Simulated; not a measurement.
Base system: AlSb in the zinc blende structure (space group F-43m, No. 216; a = 6.226 Å).

Levels (PAW): PBE (420 eV, no spin-orbit coupling); r2SCAN (500 eV, no spin-orbit coupling); HSE06 (420 eV, no SOC); PBE+SOC (420 eV, with spin-orbit coupling).

At the geometry relaxed with PBE, these levels gave the following band gaps, in shuffled order: (a) 1.84 eV, (b) 1.53 eV, (c) 1.03 eV, (d) 1.24 eV.

Task: Match each gap to its level.

Result: (a) HSE06; (b) r2SCAN; (c) PBE+SOC; (d) PBE.

Single points use the geometry relaxed with PBE. The hybrid gap comes from the SCF mesh plus the semilocal run's edge points and a few special points and is an upper bound. Differences between runs with and without spin-orbit coupling are approximate. With Sb present, leaving out spin-orbit coupling can change the band edges. Stability against distortions was not tested.
